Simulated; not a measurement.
The parent structure is Ir in the fcc (Cu type) structure (space group Fm-3m, No. 225; a = 3.830 Å). Axes: x, y, z lie along the cube axes.

All numbers come from plane-wave PAW DFT at the PBEsol level (unnamed code 420 eV), spin-orbit coupling left out.

Base values:

The pressure is 0.0 GPa and the shortest interatomic distance is 2.709 Å.

It is then changed as follows: uniaxial strain ε_yy = +4.86 %, all other strain components held at zero; the atoms relax in the strained cell.

**Question.** What does the calculation give for the pressure after the change?

**Answer.** The pressure (mean of the normal stresses, compression positive) goes from zero to -15.8 GPa.

**Question.** What does the calculation give for the energy relative to the base after the change?

**Answer.** The energy grows by 60 meV/atom.

**Question.** What happens to the shortest interatomic distance?

**Answer.** The shortest interatomic distance is still 2.709 Å.

Without a gap, meshes like the base's 21×21×21 leave anisotropic stresses uncertain by several tenths of a GPa, and small strain energies with them. No phonon test of stability was made. All final runs are without spin polarisation.
